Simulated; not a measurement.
# Si (zinc blende type) under epitaxial strain on (001)

In-plane vectors held, the normal and the atoms relaxed at PBE; strains carry about 0.1 % of mesh error. Materials are held in the type named, stable or not.

Values marked by level come from PBE (plane waves to 420 eV, PAW); r2SCAN (plane waves to 500 eV, PAW); PBE with spin-orbit coupling (plane waves to 420 eV, PAW); HSE06 (plane waves to 420 eV, PAW); HSE06 with spin-orbit coupling (plane waves to 420 eV, PAW). Geometries and values that name no level are of the first. Values not marked SOC have no spin–orbit coupling; PBE gaps are too small against experiment. HSE06 ran on meshes of its own (5×5×4, 5×5×3, 4×4×3); its edges and gaps are taken over the mesh and over extra points off it, mostly where PBE has its edges.

```json
[
 {"in-plane lattice of": "Si -3 %", "strain a1 (%)": "-2.97", "strain a2 (%)": "-2.97", "strain along the normal (%)": "+2.17", "PBE gap (eV)": "0.26", "HSE06 gap (eV)": "0.81", "HSE06+SOC gap (eV)": "0.79"},
 {"in-plane lattice of": "Si -1 %", "strain a1 (%)": "-0.97", "strain a2 (%)": "-0.97", "strain along the normal (%)": "___", "PBE gap (eV)": "___", "HSE06 gap (eV)": "1.06", "HSE06+SOC gap (eV)": "1.04"},
 {"in-plane lattice of": "Si +1 %", "strain a1 (%)": "+1.03", "strain a2 (%)": "+1.03", "strain along the normal (%)": "-0.78", "PBE gap (eV)": "0.44", "HSE06 gap (eV)": "0.99", "HSE06+SOC gap (eV)": "1.00"},
 {"in-plane lattice of": "Ge -2 %", "strain a1 (%)": "+3.31", "strain a2 (%)": "+3.31", "strain along the normal (%)": "-2.49", "PBE gap (eV)": "0.10", "HSE06 gap (eV)": "0.62", "HSE06+SOC gap (eV)": "0.62"},
 {"in-plane lattice of": "Ge", "strain a1 (%)": "+5.42", "strain a2 (%)": "+5.42", "strain along the normal (%)": "-4.19", "PBE gap (eV)": "0.00", "HSE06 gap (eV)": "0.28", "HSE06+SOC gap (eV)": "0.28"},
 {"in-plane lattice of": "Ge +2 %", "strain a1 (%)": "+7.53", "strain a2 (%)": "+7.53", "strain along the normal (%)": "-5.94", "PBE gap (eV)": "0.00", "HSE06 gap (eV)": "0.00", "HSE06+SOC gap (eV)": "0.00"},
 {"in-plane lattice of": "Ge +3 %", "strain a1 (%)": "+8.58", "strain a2 (%)": "+8.58", "strain along the normal (%)": "-6.99", "PBE gap (eV)": "0.00", "HSE06 gap (eV)": "0.00", "HSE06+SOC gap (eV)": "0.00"}
]
```

Problem. Complete the blanks.

Solution. 
- Si -1 %, strain along the normal (%): +0.70
- Si -1 %, PBE gap (eV): 0.50
